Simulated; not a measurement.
Worked example: relaxation of cell and atoms of TaN (P-6m2, 2 atoms in the cell).

Level of theory: PBEsol, default PAW files made with PBE (plane waves).

The change in words: atoms on their sites; basis.ecutwfc: 30.9 Ry → 46.3 Ry; relax: default → cell and atoms. Reference geometry:
```xyz
2
Lattice="2.9488 0.0000 0.0000 -1.4744 2.5537 0.0000 0.0000 0.0000 2.8989" Properties=species:S:1:pos:R:3 pbc="T T T"
Ta     0.0000     0.0000     1.4994
N      1.4744     0.8512     0.0000
```

Reference input (self-consistent single point, DFT, PBEsol, plane waves, default PAW files made with PBE): basis.ecutwfc = 30.9 Ry; kpoints.mp_grid.grid = 13 13 11; hamiltonian.xc = pbesol; hamiltonian.pseudopotentials = {kind: paw} (the program's default PAW files); scf.occupations.method = fermi_dirac; scf.occupations.width = 0.0073 Ry. This run's input differs from it in these lines:

Input:
```diff
@@ -6,6 +6,6 @@
   atoms:
-    - { symbol: Ta, position_ang: [0.00000000, 0.00000000, 1.49942488] }
+    - { symbol: Ta, position_ang: [0.00000000, 0.00000000, 1.44942550] }
     - { symbol: N, position_ang: [1.47438147, 0.85123282, 0.00000000] }
 basis:
-  ecutwfc: 30.9 Ry
+  ecutwfc: 46.3 Ry
 kpoints:
@@ -21,2 +21,4 @@
     width: 0.0073 Ry
+relax:
+  cell: {}
 output:
```

Output, abridged:

```
   [... SCF lines of the steps left out ...]
relax step   1: F+E_penalty+E_count = -10187.63384545 eV  Δ(F+E_penalty+E_count) = +0.000e0 eV  max|allowed force component| = 9.252e-17 eV/Å  Δτ_max = 0.0000 Å  P = -9.156 GPa  Ω = 21.829 Å³  (6 SCF iters, dr2 threshold 1.00e-7 eV, accepted)
relax step   2: F+E_penalty+E_count = -10187.64321764 eV  Δ(F+E_penalty+E_count) = -9.372e-3 eV  max|allowed force component| = 5.551e-17 eV/Å  Δτ_max = 0.0000 Å  P = +5.975 GPa  Ω = 20.911 Å³  energy of the carried Pulay correction = +6.592e-5 eV  [...]
   [... lines left out ...]
relax step   5: F+E_penalty+E_count = -10187.65075846 eV  Δ(F+E_penalty+E_count) = -2.122e-7 eV  max|allowed force component| = 2.776e-17 eV/Å  Δτ_max = 0.0000 Å  P = +0.000 GPa  Ω = 21.256 Å³  energy of the carried Pulay correction = +4.075e-5 eV  [...]
relax step   6: F+E_penalty+E_count = -10187.65071964 eV  Δ(F+E_penalty+E_count) = +3.882e-5 eV  max|allowed force component| = 2.776e-17 eV/Å  Δτ_max = 0.0000 Å  P = -0.001 GPa  Ω = 21.256 Å³  stress off target by 9.49e-4 GPa  SCF on the basis [...]
basis re-selected at this cell: Δ(F+E_penalty+E_count) = +3.882e-5 eV, ΔP = -0.001 GPa vs the last step
the relaxation is at rest under the 12 symmetry operations that the run kept from its start: a minimum is not shown …
Stability not checked: this state was not tested for a lower state beside it, because too few of the mixer's solves of this state at the end of the SCF gave a …
Free energy (F): -10187.650720 eV
Internal energy: -10187.647638 eV  (E = F + TS)
   [... lines left out ...]
Fermi energy:    20.388410 eV
  cell:  # Å, volume = 21.2562 Å³
   [... lines left out ...]
    - [2.9240078334770905, -1.3740190264857945e-18, 9.865894125763504e-19]
    - [-1.4620039167385452, 2.5322650646558587, -4.932947062881722e-19]
    - [9.698909861248656e-19, 3.428273384143953e-33, 2.8707681783090506]
  atoms:
    - { symbol: Ta, position: [-3.700745180069162e-17, -3.7007425330912024e-17, 0.49999999999999994] }
    - { symbol: N, position: [0.6666666666666666, 0.33333333333333337, -1.4444474582904269e-34] }
```

The run converged.  The full log also holds: “iter 5 did not close the SCF: its close was put off for the readings that it lacked (scf_convergence_deferred on its scf_iter line)”. The full log also holds: “iter 4 did not close the SCF: its close was put off for the readings that it lacked (scf_convergence_deferred on its scf_iter line)”.

Summary of the result:
Free energy E − TS (on the zero of these files): -10187.6507 eV
Fermi level (on the code's own zero): 20.39 eV
Pressure: 0.00 GPa
Final cell: a = b = 2.924 Å, c = 2.871 Å, α = β = 90.00°, γ = 120.00°
Final volume per atom: 10.63 Å³
Relaxation steps: 6

The starting cell comes from a database of computed structures (which also holds hypothetical and non-ambient phases and stackings), without a prior relaxation at this level. Its lattice was rescaled by up to half a per cent. Spin polarisation is off. The relaxation keeps the symmetry of its start, so its end need not be a minimum. The program's pressure includes its estimate of the finite-basis (Pulay) stress.

Cost on one core of a shared machine: roughly 30 s.
